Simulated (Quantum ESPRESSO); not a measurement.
Quantum ESPRESSO 7.5, DFT, PBE, plane waves, SSSP 1.1.2 efficiency PBE: Fe(100) slab of 3 layers, 1x1, unrelaxed, 3 atoms, spin-polarised from a ferromagnetic start (nspin = 2, starting_magnetization 0.3 on Fe). Basis and mesh were picked for this test and aren't claimed converged.

```yaml
cell: 2.87, 2.87, 14.87 Å; 90, 90, 90°
task: scf
k mesh: 7×7×1
ecutwfc: 45 Ry
ecutrho: 360 Ry
occupations: smearing
smearing: mv
degauss: 0.02 Ry
conv_thr: 3e-09 Ry
tprnfor: true
tstress: false
k-point pools (-nk): 8
diagonalization: david (default)
k-points computed (for each spin): 10
bands: 29
electrons: 48
G-vectors of the density: 95205
FFT grid: 36×36×180
symmetry_operations: 16
```

One run each.

All on 8 ranks. Base settings, kept where nothing else is said: mixing_mode = plain (default), mixing_beta = 0.7 (default), mixing_ndim = 8 (default). The settings tried:
- mixing_beta = 0.1
- mixing_mode = TF
- mixing_ndim = 2
- mixing_beta = 1
- mixing_beta = 0.2
- mixing_mode = local-TF, mixing_beta = 0.4
- mixing_ndim = 16
- mixing_mode = local-TF
- mixing_mode = local-TF, mixing_beta = 0.2
- mixing_mode = TF, mixing_beta = 0.4
- mixing_mode = TF, mixing_beta = 0.1
- mixing_mode = TF, mixing_beta = 1
- mixing_beta = 0.4
- the base settings
- mixing_mode = TF, mixing_beta = 0.2
- mixing_ndim = 4
- mixing_mode = local-TF, mixing_beta = 0.1

Question: Which settings need the fewest SCF iterations, which the most, and do any fail to converge?

Answer: Fewest SCF iterations, with those close behind: the base settings (15); mixing_beta = 0.4 (16); mixing_mode = local-TF (16); mixing_ndim = 16 (16); mixing_mode = local-TF, mixing_beta = 0.4 (18); mixing_ndim = 4 (18). Most among those that reach the base run's result: mixing_beta = 0.1 (51); mixing_mode = TF, mixing_beta = 0.1 (46). All converged.

```
setting                                    SCF iterations        end
-----------------------------------------  --------------  ---------
the base settings                                      15  converged
mixing_beta = 0.4                                      16  converged
mixing_mode = local-TF                                 16  converged
mixing_ndim = 16                                       16  converged
mixing_mode = local-TF, mixing_beta = 0.4              18  converged
mixing_ndim = 4                                        18  converged
mixing_beta = 1                                        20  converged
mixing_mode = TF                                       23  converged
mixing_mode = TF, mixing_beta = 1                      23  converged
mixing_mode = local-TF, mixing_beta = 0.2              26  converged
mixing_mode = TF, mixing_beta = 0.4                    27  converged
mixing_beta = 0.2                                      29  converged
mixing_ndim = 2                                        32  converged
mixing_mode = TF, mixing_beta = 0.2                    38  converged
mixing_mode = local-TF, mixing_beta = 0.1              43  converged
mixing_mode = TF, mixing_beta = 0.1                    46  converged
mixing_beta = 0.1                                      51  converged
```
